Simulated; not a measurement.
A structure of Re-slab on GaN-ML (a run towards one local minimum of the spacing) (the planes next to the gap being Ga/N below and Re above; GaN-ML a predicted or substrate-bound sheet, here free; layers strained to one cell) off equilibrium:

```yaml
crystal:
  lattice:
    - [5.55477, 0.00000, 0.00000]
    - [-2.77738, 4.81057, 0.00000]
    - [0.00000, 0.00000, 27.77500]
  atoms:
    - { symbol: Ga, position: [0.33333, 0.33333, 0.34203] }
    - { symbol: Ga, position: [0.66667, 0.00000, 0.34203] }
    - { symbol: Ga, position: [0.00000, 0.66667, 0.34203] }
    - { symbol: N, position: [0.33333, 0.00000, 0.34203] }
    - { symbol: N, position: [0.66667, 0.66667, 0.34203] }
    - { symbol: N, position: [0.00000, 0.33333, 0.34203] }
    - { symbol: Re, position: [0.00000, 0.00000, 0.41764] }
    - { symbol: Re, position: [0.00000, 0.50000, 0.41764] }
    - { symbol: Re, position: [0.50000, 0.00000, 0.41764] }
    - { symbol: Re, position: [0.50000, 0.50000, 0.41764] }
    - { symbol: Re, position: [0.83333, 0.16667, 0.49775] }
    - { symbol: Re, position: [0.83333, 0.66667, 0.49775] }
    - { symbol: Re, position: [0.33333, 0.16667, 0.49775] }
    - { symbol: Re, position: [0.33333, 0.66667, 0.49775] }
    - { symbol: Re, position: [0.00000, 0.00000, 0.57786] }
    - { symbol: Re, position: [0.00000, 0.50000, 0.57786] }
    - { symbol: Re, position: [0.50000, 0.00000, 0.57786] }
    - { symbol: Re, position: [0.50000, 0.50000, 0.57786] }
    - { symbol: Re, position: [0.83333, 0.16667, 0.65797] }
    - { symbol: Re, position: [0.83333, 0.66667, 0.65797] }
    - { symbol: Re, position: [0.33333, 0.16667, 0.65797] }
    - { symbol: Re, position: [0.33333, 0.66667, 0.65797] }
```

Level of theory: PBE+D3(BJ) (plane waves to 420 eV, PAW). No spin–orbit coupling. Its k-point mesh 9×9×1, Fermi–Dirac width 0.05 eV. A dipole correction is on.

What forces act on the atoms (eV/Å, in the order given)?


```tsv
atom	Fx	Fy	Fz
Ga1	-0.702	-1.238	-3.153
Ga2	1.423	0.011	-3.153
Ga3	-0.721	1.227	-3.153
N4	0.459	-0.034	-1.597
N5	-0.259	-0.381	-1.597
N6	-0.200	0.414	-1.597
Re7	0.000	0.000	3.051
Re8	1.636	-2.094	5.284
Re9	-2.631	-0.370	5.284
Re10	0.996	2.464	5.284
Re11	-0.173	0.014	-1.355
Re12	0.075	-0.157	-1.355
Re13	0.098	0.143	-1.355
Re14	0.000	0.000	-1.581
Re15	0.000	0.000	1.617
Re16	-0.158	0.029	1.469
Re17	0.104	0.122	1.469
Re18	0.053	-0.151	1.469
Re19	0.062	-0.011	-1.256
Re20	-0.022	0.059	-1.256
Re21	-0.040	-0.048	-1.256
Re22	0.000	0.000	-1.264
```
